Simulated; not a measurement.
Cell and atoms of molten silicon nitride (Si45N60): The frame is taken from the liquid, at a set temperature of 3300 K (mean kinetic temperature of the stretch 3354 K), run with the CHGNet potential and a short-range wall. N atoms were pushed apart under 1.9 Å during the dynamics, to hinder bonds among them. The volume is set by the preparation, not predicted. It is a model cell: composition and starting density were chosen by hand, and all elements were melted together. Levels lie close to the Fermi energy in this frame, and no moments were tried. The stretch lasted under a few ps.

```xyz
105
Lattice="10.4613 0.0000 0.0000 0.0000 10.4613 0.0000 0.0000 0.0000 10.4613" Properties=species:S:1:pos:R:3 pbc="T T T"
Si     0.3415    10.1646     3.8265
Si     7.4273     0.6573     7.1340
Si     0.1699     2.6961     2.9911
Si     8.6417     4.4611     4.6285
Si     5.2368     3.0244     5.0875
Si     5.4907     2.1565     7.1703
Si     9.8509     6.4357     2.6736
Si     6.4388     4.1185     9.9220
Si    10.0777     1.3807     6.4973
Si     9.1203     9.3359     1.6201
Si     9.2132    10.0738     9.5612
Si     1.1928     5.1603     9.9082
Si     3.7516     2.4621     9.4065
Si     5.1459     8.0063     3.5966
Si     4.3718    10.4254     9.4516
Si     7.7397     6.5167     7.0235
Si     4.8010     7.9818     0.7754
Si     2.6840     0.9067     2.3062
Si     2.2968     8.9909     1.9341
Si     8.7715     5.4555     8.6184
Si     3.1880     8.0371     8.5034
Si     6.8065     6.4266     9.6289
Si     4.4762     5.3065     3.1619
Si     7.6548     3.1531     2.1070
Si     0.3647     7.4375     0.0589
Si     9.3994     8.0200     4.9716
Si     1.4007    10.3317    10.1116
Si     5.3906     2.3053     2.7250
Si     0.1822     5.4725     5.5260
Si     8.3823     3.5212     7.7124
Si     4.3250     0.3624     4.8609
Si     0.9237     2.3905     8.2525
Si     4.3907     6.3667     6.1695
Si     2.7649     4.0529     6.5975
Si     2.2051     6.3524     1.7047
Si     5.0554     1.1938     0.8184
Si     6.3345     8.9882     9.1724
Si     0.1585     9.4664     6.8123
Si     2.7247     0.2671     7.4381
Si     7.3950     5.9542     2.2892
Si     1.9980     7.2678     6.2225
Si     0.0400     2.5893     0.3440
Si     6.7687     8.9418     6.3958
Si     7.4671     0.0354     3.9075
Si     3.8191     4.4656     0.3428
N      1.9673    10.1199     3.1633
N      4.0267     1.1898     8.0569
N      7.3233     2.1692     7.6462
N      9.3386     2.6321     1.4458
N      5.4136     3.0934     8.6128
N      8.9721     5.1698     6.9981
N      1.7062     8.4893     7.5941
N      3.3947     5.1764     1.8673
N      3.4918     7.6413     1.9478
N      8.1201     3.1574     5.5841
N      0.4965     3.5305     9.5161
N      1.6798     5.4683     6.2266
N      8.0943     6.3537     0.8684
N      5.8078     9.6630     4.1210
N      7.6287     7.3825     8.3815
N      4.4397    10.2270     0.6696
N      3.4522     9.8242     5.9319
N      5.9506     6.8370     2.7741
N      4.6604     8.0101     9.3505
N      8.2067     8.1243     6.1045
N      1.2409     4.8708     1.4250
N      1.0971     2.1192     1.9473
N      0.4686     9.2089     5.1445
N      0.0040     1.6886     4.7236
N      6.8840     4.1904     5.7650
N      3.0775     9.6663     8.7280
N      3.8106     1.4766     3.4673
N      9.8353     2.6598     7.5981
N      6.1144     7.0929     6.1973
N      9.0580     9.8634     3.3588
N      4.1452     2.7673     0.7521
N      1.1206     0.5100     7.1664
N     10.4211     4.4600     3.9724
N      1.9818     6.7554    10.2983
N      9.4106     7.3910     1.0748
N      9.9800     6.2718     9.3310
N      2.5214     2.7314     7.4402
N      5.1175     1.5537     5.5463
N      6.5547     9.7832     7.8004
N      2.8171     4.3573     9.4991
N      7.9725     4.2747     9.4248
N      5.3138     3.7181     3.4736
N      7.0793     1.6516     3.1701
N      6.4235     3.0596     0.9689
N      6.4878     7.8460    10.3790
N     10.2556     4.9567     1.5092
N      7.8877     4.5170     2.9109
N      8.5709     6.9683     3.8537
N      9.1801    10.4074     7.1758
N      0.3422     9.0926     0.1208
N      4.2907     6.5350     4.4344
N      0.3246     7.1280     5.4334
N      0.2059     1.0598     9.6260
N      2.3053    10.4406     0.9048
N      7.6659     9.6498     0.1306
N      3.5464     6.8108     7.4317
N      4.4165     4.4234     6.0786
N      5.5242     5.5665    10.2451
N      1.0393     7.5502     2.6066
N      7.5429    10.3148     5.6908
```

Level of theory: PBE, scalar-relativistic without spin-orbit coupling (plane waves to 420 eV, PAW). Sampling: the zone centre alone; Fermi-Dirac width 0.1 eV; no spin polarisation. One k-point is coarse where levels lie close to the Fermi energy, as here: forces can move by some tenths of an eV/Å on a denser mesh.

What static pressure (without the ions' kinetic part) does the frame have on this sampling and cutoff?

8.91 GPa

Give the DFT forces beside those of the CHGNet potential, and the mean absolute difference of the components.


```json
[
 {"atom": "Si1", "Fx": "0.57", "Fy": "3.96", "Fz": "1.94", "Fx CHGNet": "0.31", "Fy CHGNet": "3.45", "Fz CHGNet": "1.19"},
 {"atom": "Si2", "Fx": "4.04", "Fy": "-2.41", "Fz": "0.24", "Fx CHGNet": "2.39", "Fy CHGNet": "-3.01", "Fz CHGNet": "-0.54"},
 {"atom": "Si3", "Fx": "-6.43", "Fy": "2.84", "Fz": "7.24", "Fx CHGNet": "-5.64", "Fy CHGNet": "2.36", "Fz CHGNet": "6.31"},
 {"atom": "Si4", "Fx": "-1.01", "Fy": "-0.69", "Fz": "-2.31", "Fx CHGNet": "0.00", "Fy CHGNet": "0.00", "Fz CHGNet": "-2.53"},
 {"atom": "Si5", "Fx": "2.48", "Fy": "12.69", "Fz": "-1.43", "Fx CHGNet": "1.47", "Fy CHGNet": "9.24", "Fz CHGNet": "-0.92"},
 {"atom": "Si6", "Fx": "-0.56", "Fy": "0.63", "Fz": "5.92", "Fx CHGNet": "0.24", "Fy CHGNet": "0.21", "Fz CHGNet": "2.65"},
 {"atom": "Si7", "Fx": "2.71", "Fy": "0.54", "Fz": "-1.17", "Fx CHGNet": "1.57", "Fy CHGNet": "1.34", "Fz CHGNet": "-0.27"},
 {"atom": "Si8", "Fx": "-5.49", "Fy": "-6.41", "Fz": "1.48", "Fx CHGNet": "-5.01", "Fy CHGNet": "-3.62", "Fz CHGNet": "1.04"},
 {"atom": "Si9", "Fx": "0.64", "Fy": "0.27", "Fz": "-3.57", "Fx CHGNet": "1.03", "Fy CHGNet": "0.01", "Fz CHGNet": "-2.38"},
 {"atom": "Si10", "Fx": "-1.46", "Fy": "-0.49", "Fz": "-2.23", "Fx CHGNet": "-1.38", "Fy CHGNet": "-1.27", "Fz CHGNet": "-2.06"},
 {"atom": "Si11", "Fx": "-0.41", "Fy": "0.43", "Fz": "1.06", "Fx CHGNet": "-0.46", "Fy CHGNet": "-0.13", "Fz CHGNet": "1.88"},
 {"atom": "Si12", "Fx": "0.49", "Fy": "-2.68", "Fz": "-0.55", "Fx CHGNet": "-0.25", "Fy CHGNet": "-1.12", "Fz CHGNet": "-0.69"},
 {"atom": "Si13", "Fx": "1.42", "Fy": "2.18", "Fz": "-1.75", "Fx CHGNet": "0.77", "Fy CHGNet": "2.84", "Fz CHGNet": "-2.07"},
 {"atom": "Si14", "Fx": "-0.59", "Fy": "0.29", "Fz": "2.09", "Fx CHGNet": "-0.60", "Fy CHGNet": "0.62", "Fz CHGNet": "2.45"},
 {"atom": "Si15", "Fx": "2.60", "Fy": "1.18", "Fz": "-0.62", "Fx CHGNet": "1.81", "Fy CHGNet": "-0.46", "Fz CHGNet": "-2.79"},
 {"atom": "Si16", "Fx": "-3.90", "Fy": "2.64", "Fz": "-8.98", "Fx CHGNet": "-2.42", "Fy CHGNet": "2.53", "Fz CHGNet": "-6.26"},
 {"atom": "Si17", "Fx": "1.95", "Fy": "1.34", "Fz": "-2.56", "Fx CHGNet": "1.72", "Fy CHGNet": "0.48", "Fz CHGNet": "-2.03"},
 {"atom": "Si18", "Fx": "-3.18", "Fy": "4.83", "Fz": "-0.16", "Fx CHGNet": "-3.14", "Fy CHGNet": "2.84", "Fz CHGNet": "-0.53"},
 {"atom": "Si19", "Fx": "-2.33", "Fy": "-2.51", "Fz": "1.63", "Fx CHGNet": "-1.88", "Fy CHGNet": "-1.27", "Fz CHGNet": "1.14"},
 {"atom": "Si20", "Fx": "4.94", "Fy": "4.97", "Fz": "5.44", "Fx CHGNet": "2.27", "Fy CHGNet": "3.62", "Fz CHGNet": "3.54"},
 {"atom": "Si21", "Fx": "-2.09", "Fy": "-2.43", "Fz": "-0.24", "Fx CHGNet": "-1.50", "Fy CHGNet": "-2.05", "Fz CHGNet": "-0.46"},
 {"atom": "Si22", "Fx": "1.02", "Fy": "3.23", "Fz": "2.14", "Fx CHGNet": "2.00", "Fy CHGNet": "1.29", "Fz CHGNet": "0.51"},
 {"atom": "Si23", "Fx": "2.34", "Fy": "0.76", "Fz": "1.11", "Fx CHGNet": "2.21", "Fy CHGNet": "0.72", "Fz CHGNet": "1.26"},
 {"atom": "Si24", "Fx": "3.31", "Fy": "-6.32", "Fz": "-2.78", "Fx CHGNet": "2.63", "Fy CHGNet": "-4.99", "Fz CHGNet": "-1.77"},
 {"atom": "Si25", "Fx": "-1.79", "Fy": "-2.47", "Fz": "-3.15", "Fx CHGNet": "-1.02", "Fy CHGNet": "-2.37", "Fz CHGNet": "-2.16"},
 {"atom": "Si26", "Fx": "1.41", "Fy": "-0.02", "Fz": "-0.77", "Fx CHGNet": "0.72", "Fy CHGNet": "0.17", "Fz CHGNet": "-0.67"},
 {"atom": "Si27", "Fx": "-1.76", "Fy": "0.64", "Fz": "-3.71", "Fx CHGNet": "-1.85", "Fy CHGNet": "-0.27", "Fz CHGNet": "-3.39"},
 {"atom": "Si28", "Fx": "0.26", "Fy": "-5.68", "Fz": "-3.65", "Fx CHGNet": "0.71", "Fy CHGNet": "-3.83", "Fz CHGNet": "-1.76"},
 {"atom": "Si29", "Fx": "-0.09", "Fy": "-2.17", "Fz": "-1.55", "Fx CHGNet": "-0.16", "Fy CHGNet": "-1.56", "Fz CHGNet": "-1.54"},
 {"atom": "Si30", "Fx": "-1.42", "Fy": "-3.68", "Fz": "-5.25", "Fx CHGNet": "-0.36", "Fy CHGNet": "-2.19", "Fz CHGNet": "-2.26"},
 {"atom": "Si31", "Fx": "-3.02", "Fy": "-5.25", "Fz": "-2.61", "Fx CHGNet": "-2.31", "Fy CHGNet": "-4.67", "Fz CHGNet": "-1.83"},
 {"atom": "Si32", "Fx": "0.58", "Fy": "0.13", "Fz": "1.88", "Fx CHGNet": "0.41", "Fy CHGNet": "0.08", "Fz CHGNet": "0.03"},
 {"atom": "Si33", "Fx": "6.51", "Fy": "-1.98", "Fz": "-2.73", "Fx CHGNet": "5.13", "Fy CHGNet": "-1.70", "Fz CHGNet": "-2.19"},
 {"atom": "Si34", "Fx": "0.69", "Fy": "4.33", "Fz": "-1.06", "Fx CHGNet": "0.95", "Fy CHGNet": "4.15", "Fz CHGNet": "-1.96"},
 {"atom": "Si35", "Fx": "-1.77", "Fy": "1.96", "Fz": "0.12", "Fx CHGNet": "-1.63", "Fy CHGNet": "1.94", "Fz CHGNet": "0.20"},
 {"atom": "Si36", "Fx": "4.10", "Fy": "5.98", "Fz": "0.77", "Fx CHGNet": "3.35", "Fy CHGNet": "6.88", "Fz CHGNet": "0.92"},
 {"atom": "Si37", "Fx": "-0.98", "Fy": "-0.55", "Fz": "3.76", "Fx CHGNet": "-0.73", "Fy CHGNet": "-1.48", "Fz CHGNet": "3.34"},
 {"atom": "Si38", "Fx": "3.36", "Fy": "-0.60", "Fz": "1.68", "Fx CHGNet": "1.96", "Fy CHGNet": "0.21", "Fz CHGNet": "0.57"},
 {"atom": "Si39", "Fx": "2.47", "Fy": "-2.50", "Fz": "-5.60", "Fx CHGNet": "1.66", "Fy CHGNet": "-2.06", "Fz CHGNet": "-4.49"},
 {"atom": "Si40", "Fx": "-1.91", "Fy": "3.63", "Fz": "3.28", "Fx CHGNet": "-1.75", "Fy CHGNet": "3.09", "Fz CHGNet": "2.84"},
 {"atom": "Si41", "Fx": "-1.99", "Fy": "0.13", "Fz": "2.41", "Fx CHGNet": "-0.96", "Fy CHGNet": "0.39", "Fz CHGNet": "1.90"},
 {"atom": "Si42", "Fx": "2.42", "Fy": "-2.68", "Fz": "0.49", "Fx CHGNet": "1.93", "Fy CHGNet": "-1.94", "Fz CHGNet": "0.62"},
 {"atom": "Si43", "Fx": "-0.88", "Fy": "-4.74", "Fz": "-4.05", "Fx CHGNet": "-0.91", "Fy CHGNet": "-4.12", "Fz CHGNet": "-2.76"},
 {"atom": "Si44", "Fx": "-1.28", "Fy": "2.93", "Fz": "1.03", "Fx CHGNet": "-1.24", "Fy CHGNet": "1.62", "Fz CHGNet": "1.37"},
 {"atom": "Si45", "Fx": "1.24", "Fy": "-0.19", "Fz": "1.30", "Fx CHGNet": "2.04", "Fy CHGNet": "0.88", "Fz CHGNet": "0.75"},
 {"atom": "N46", "Fx": "-1.84", "Fy": "-1.37", "Fz": "2.30", "Fx CHGNet": "-1.71", "Fy CHGNet": "-1.09", "Fz CHGNet": "1.69"},
 {"atom": "N47", "Fx": "3.67", "Fy": "0.58", "Fz": "-0.08", "Fx CHGNet": "2.88", "Fy CHGNet": "-0.15", "Fz CHGNet": "2.17"},
 {"atom": "N48", "Fx": "-1.72", "Fy": "-1.51", "Fz": "0.06", "Fx CHGNet": "-1.61", "Fy CHGNet": "-0.06", "Fz CHGNet": "0.25"},
 {"atom": "N49", "Fx": "-4.83", "Fy": "0.54", "Fz": "4.61", "Fx CHGNet": "-4.69", "Fy CHGNet": "0.65", "Fz CHGNet": "4.28"},
 {"atom": "N50", "Fx": "-1.97", "Fy": "1.78", "Fz": "3.89", "Fx CHGNet": "-1.39", "Fy CHGNet": "2.10", "Fz CHGNet": "3.14"},
 {"atom": "N51", "Fx": "-0.54", "Fy": "0.95", "Fz": "0.30", "Fx CHGNet": "-0.31", "Fy CHGNet": "0.13", "Fz CHGNet": "-1.52"},
 {"atom": "N52", "Fx": "-4.75", "Fy": "-3.19", "Fz": "-3.97", "Fx CHGNet": "-3.15", "Fy CHGNet": "-2.84", "Fz CHGNet": "-2.11"},
 {"atom": "N53", "Fx": "3.67", "Fy": "-1.25", "Fz": "0.88", "Fx CHGNet": "2.45", "Fy CHGNet": "-1.20", "Fz CHGNet": "0.35"},
 {"atom": "N54", "Fx": "0.59", "Fy": "3.33", "Fz": "-1.08", "Fx CHGNet": "1.28", "Fy CHGNet": "3.07", "Fz CHGNet": "-0.87"},
 {"atom": "N55", "Fx": "0.17", "Fy": "1.47", "Fz": "0.14", "Fx CHGNet": "-3.64", "Fy CHGNet": "3.50", "Fz CHGNet": "1.43"},
 {"atom": "N56", "Fx": "0.38", "Fy": "2.04", "Fz": "1.12", "Fx CHGNet": "0.67", "Fy CHGNet": "1.49", "Fz CHGNet": "0.69"},
 {"atom": "N57", "Fx": "2.90", "Fy": "-3.66", "Fz": "1.60", "Fx CHGNet": "2.34", "Fy CHGNet": "-2.75", "Fz CHGNet": "1.30"},
 {"atom": "N58", "Fx": "2.35", "Fy": "1.57", "Fz": "-2.73", "Fx CHGNet": "2.42", "Fy CHGNet": "1.90", "Fz CHGNet": "-1.99"},
 {"atom": "N59", "Fx": "-1.84", "Fy": "-2.18", "Fz": "-1.09", "Fx CHGNet": "-1.52", "Fy CHGNet": "-1.46", "Fz CHGNet": "-1.31"},
 {"atom": "N60", "Fx": "0.07", "Fy": "-1.93", "Fz": "4.38", "Fx CHGNet": "-0.57", "Fy CHGNet": "-1.21", "Fz CHGNet": "3.89"},
 {"atom": "N61", "Fx": "0.90", "Fy": "-7.01", "Fz": "1.35", "Fx CHGNet": "0.12", "Fy CHGNet": "-6.13", "Fz CHGNet": "0.89"},
 {"atom": "N62", "Fx": "0.58", "Fy": "1.90", "Fz": "0.35", "Fx CHGNet": "0.47", "Fy CHGNet": "1.73", "Fz CHGNet": "0.15"},
 {"atom": "N63", "Fx": "1.33", "Fy": "-3.49", "Fz": "-3.18", "Fx CHGNet": "1.33", "Fy CHGNet": "-3.24", "Fz CHGNet": "-3.10"},
 {"atom": "N64", "Fx": "-1.19", "Fy": "0.08", "Fz": "1.62", "Fx CHGNet": "-0.39", "Fy CHGNet": "0.97", "Fz CHGNet": "1.37"},
 {"atom": "N65", "Fx": "2.98", "Fy": "-2.69", "Fz": "1.50", "Fx CHGNet": "2.54", "Fy CHGNet": "-2.40", "Fz CHGNet": "0.82"},
 {"atom": "N66", "Fx": "-5.01", "Fy": "1.42", "Fz": "-1.74", "Fx CHGNet": "-4.84", "Fy CHGNet": "0.27", "Fz CHGNet": "-0.71"},
 {"atom": "N67", "Fx": "8.09", "Fy": "-3.98", "Fz": "-4.80", "Fx CHGNet": "7.48", "Fy CHGNet": "-3.33", "Fz CHGNet": "-5.14"},
 {"atom": "N68", "Fx": "-2.71", "Fy": "1.15", "Fz": "1.07", "Fx CHGNet": "-2.63", "Fy CHGNet": "-0.31", "Fz CHGNet": "0.91"},
 {"atom": "N69", "Fx": "0.41", "Fy": "-1.71", "Fz": "-2.29", "Fx CHGNet": "-0.01", "Fy CHGNet": "-2.20", "Fz CHGNet": "-1.71"},
 {"atom": "N70", "Fx": "0.16", "Fy": "-2.83", "Fz": "-0.25", "Fx CHGNet": "3.02", "Fy CHGNet": "-4.24", "Fz CHGNet": "-1.10"},
 {"atom": "N71", "Fx": "-2.70", "Fy": "3.13", "Fz": "3.69", "Fx CHGNet": "-2.17", "Fy CHGNet": "2.87", "Fz CHGNet": "2.98"},
 {"atom": "N72", "Fx": "1.37", "Fy": "-0.99", "Fz": "0.08", "Fx CHGNet": "1.56", "Fy CHGNet": "-0.66", "Fz CHGNet": "-0.71"},
 {"atom": "N73", "Fx": "1.24", "Fy": "-0.78", "Fz": "-1.89", "Fx CHGNet": "0.78", "Fy CHGNet": "-0.37", "Fz CHGNet": "-1.52"},
 {"atom": "N74", "Fx": "-1.11", "Fy": "0.35", "Fz": "1.02", "Fx CHGNet": "-0.72", "Fy CHGNet": "0.54", "Fz CHGNet": "0.74"},
 {"atom": "N75", "Fx": "-0.71", "Fy": "-1.07", "Fz": "-1.90", "Fx CHGNet": "-0.28", "Fy CHGNet": "-0.54", "Fz CHGNet": "-2.08"},
 {"atom": "N76", "Fx": "-3.01", "Fy": "0.56", "Fz": "-2.32", "Fx CHGNet": "-2.37", "Fy CHGNet": "-1.14", "Fz CHGNet": "-1.02"},
 {"atom": "N77", "Fx": "-2.90", "Fy": "2.37", "Fz": "-0.35", "Fx CHGNet": "-2.37", "Fy CHGNet": "2.34", "Fz CHGNet": "0.17"},
 {"atom": "N78", "Fx": "-1.18", "Fy": "0.30", "Fz": "0.91", "Fx CHGNet": "-1.10", "Fy CHGNet": "0.39", "Fz CHGNet": "1.69"},
 {"atom": "N79", "Fx": "-0.77", "Fy": "0.69", "Fz": "0.83", "Fx CHGNet": "-1.11", "Fy CHGNet": "0.53", "Fz CHGNet": "0.56"},
 {"atom": "N80", "Fx": "-4.26", "Fy": "-0.82", "Fz": "3.55", "Fx CHGNet": "-3.91", "Fy CHGNet": "-0.55", "Fz CHGNet": "1.95"},
 {"atom": "N81", "Fx": "5.82", "Fy": "0.46", "Fz": "1.97", "Fx CHGNet": "4.89", "Fy CHGNet": "0.43", "Fz CHGNet": "1.49"},
 {"atom": "N82", "Fx": "-4.13", "Fy": "-1.00", "Fz": "0.90", "Fx CHGNet": "-3.61", "Fy CHGNet": "-2.15", "Fz CHGNet": "1.88"},
 {"atom": "N83", "Fx": "2.79", "Fy": "0.40", "Fz": "4.80", "Fx CHGNet": "2.47", "Fy CHGNet": "-0.30", "Fz CHGNet": "4.45"},
 {"atom": "N84", "Fx": "-0.24", "Fy": "2.10", "Fz": "-0.95", "Fx CHGNet": "-0.27", "Fy CHGNet": "2.27", "Fz CHGNet": "-0.15"},
 {"atom": "N85", "Fx": "0.22", "Fy": "0.48", "Fz": "-0.14", "Fx CHGNet": "0.67", "Fy CHGNet": "-0.51", "Fz CHGNet": "-0.04"},
 {"atom": "N86", "Fx": "2.34", "Fy": "-1.53", "Fz": "-2.63", "Fx CHGNet": "1.88", "Fy CHGNet": "-1.51", "Fz CHGNet": "-2.44"},
 {"atom": "N87", "Fx": "-2.25", "Fy": "4.41", "Fz": "1.92", "Fx CHGNet": "-1.92", "Fy CHGNet": "4.40", "Fz CHGNet": "1.52"},
 {"atom": "N88", "Fx": "-0.33", "Fy": "0.16", "Fz": "0.33", "Fx CHGNet": "-0.72", "Fy CHGNet": "0.15", "Fz CHGNet": "-0.78"},
 {"atom": "N89", "Fx": "1.55", "Fy": "1.51", "Fz": "-1.24", "Fx CHGNet": "0.94", "Fy CHGNet": "0.37", "Fz CHGNet": "-0.48"},
 {"atom": "N90", "Fx": "-1.37", "Fy": "1.95", "Fz": "5.58", "Fx CHGNet": "-1.39", "Fy CHGNet": "2.12", "Fz CHGNet": "5.06"},
 {"atom": "N91", "Fx": "2.70", "Fy": "1.68", "Fz": "0.98", "Fx CHGNet": "3.17", "Fy CHGNet": "0.73", "Fz CHGNet": "0.24"},
 {"atom": "N92", "Fx": "0.45", "Fy": "1.60", "Fz": "3.59", "Fx CHGNet": "0.72", "Fy CHGNet": "1.25", "Fz CHGNet": "2.88"},
 {"atom": "N93", "Fx": "1.61", "Fy": "-2.13", "Fz": "-3.20", "Fx CHGNet": "1.95", "Fy CHGNet": "-1.90", "Fz CHGNet": "-2.59"},
 {"atom": "N94", "Fx": "0.64", "Fy": "1.53", "Fz": "2.04", "Fx CHGNet": "1.89", "Fy CHGNet": "1.53", "Fz CHGNet": "2.26"},
 {"atom": "N95", "Fx": "-1.09", "Fy": "1.23", "Fz": "-2.10", "Fx CHGNet": "-1.66", "Fy CHGNet": "1.84", "Fz CHGNet": "-1.21"},
 {"atom": "N96", "Fx": "-1.99", "Fy": "0.95", "Fz": "-0.26", "Fx CHGNet": "-1.32", "Fy CHGNet": "1.02", "Fz CHGNet": "-0.27"},
 {"atom": "N97", "Fx": "-0.96", "Fy": "-2.12", "Fz": "0.02", "Fx CHGNet": "0.16", "Fy CHGNet": "-1.11", "Fz CHGNet": "0.76"},
 {"atom": "N98", "Fx": "0.79", "Fy": "0.37", "Fz": "1.10", "Fx CHGNet": "-0.23", "Fy CHGNet": "-0.12", "Fz CHGNet": "1.06"},
 {"atom": "N99", "Fx": "1.30", "Fy": "-0.36", "Fz": "2.36", "Fx CHGNet": "1.77", "Fy CHGNet": "-0.24", "Fz CHGNet": "2.60"},
 {"atom": "N100", "Fx": "4.28", "Fy": "1.73", "Fz": "-0.28", "Fx CHGNet": "4.50", "Fy CHGNet": "2.36", "Fz CHGNet": "-0.65"},
 {"atom": "N101", "Fx": "-2.27", "Fy": "0.54", "Fz": "-0.40", "Fx CHGNet": "-2.43", "Fy CHGNet": "0.03", "Fz CHGNet": "-0.91"},
 {"atom": "N102", "Fx": "-3.02", "Fy": "-1.02", "Fz": "-0.16", "Fx CHGNet": "-1.85", "Fy CHGNet": "-0.56", "Fz CHGNet": "0.29"},
 {"atom": "N103", "Fx": "-0.77", "Fy": "-3.56", "Fz": "0.36", "Fx CHGNet": "-1.74", "Fy CHGNet": "-3.90", "Fz CHGNet": "0.39"},
 {"atom": "N104", "Fx": "0.82", "Fy": "-1.71", "Fz": "-1.80", "Fx CHGNet": "0.96", "Fy CHGNet": "-1.66", "Fz CHGNet": "-2.11"},
 {"atom": "N105", "Fx": "-1.94", "Fy": "2.54", "Fz": "-4.87", "Fx CHGNet": "-1.70", "Fy CHGNet": "2.02", "Fz CHGNet": "-3.98"}
]
```
(forces in eV/Å)
Mean absolute difference 0.661 eV/Å against an r.m.s. DFT component of 2.70 eV/Å.
